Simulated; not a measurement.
A structure of GaN 3C slid on a glide plane (in a parent form that need not be the stable one) off equilibrium:

```xyz
12
Lattice="3.2163 0.0000 0.0000 -1.6081 2.7854 0.0000 0.9649 0.0000 15.7564" Properties=species:S:1:pos:R:3 pbc="T T T"
Ga     0.0000     0.0000     0.0000
N      0.0000     0.0000     1.9696
Ga     0.0000     1.8569     2.6261
N      0.0000     1.8569     4.5956
Ga     0.0000     3.7138     5.2522
N      0.0000     3.7138     7.2217
Ga     0.0000     0.0000     7.8782
N      0.0000     0.0000     9.8478
Ga     0.0000     1.8569    10.5043
N      0.0000     1.8569    12.4739
Ga     0.0000     3.7138    13.1304
N      0.0000     3.7138    15.0999
```

Method: PBE (plane waves to 420 eV, PAW). Spin–orbit coupling is left out. Its k-point mesh 9×9×2, Fermi–Dirac width 0.01 eV.

### Question
What forces act on the atoms (eV/Å, in the order given)?

### Answer
```tsv
atom	Fx	Fy	Fz
Ga1	-21.854	-31.796	22.215
N2	-0.443	-0.557	0.211
Ga3	0.065	0.005	0.060
N4	-0.031	-0.027	-0.026
Ga5	0.005	0.007	0.031
N6	-0.003	-0.002	-0.031
Ga7	0.001	0.001	0.031
N8	0.000	0.002	-0.030
Ga9	-0.001	0.007	0.035
N10	-0.010	0.023	-0.014
Ga11	0.187	0.249	0.049
N12	22.083	32.089	-22.530
```
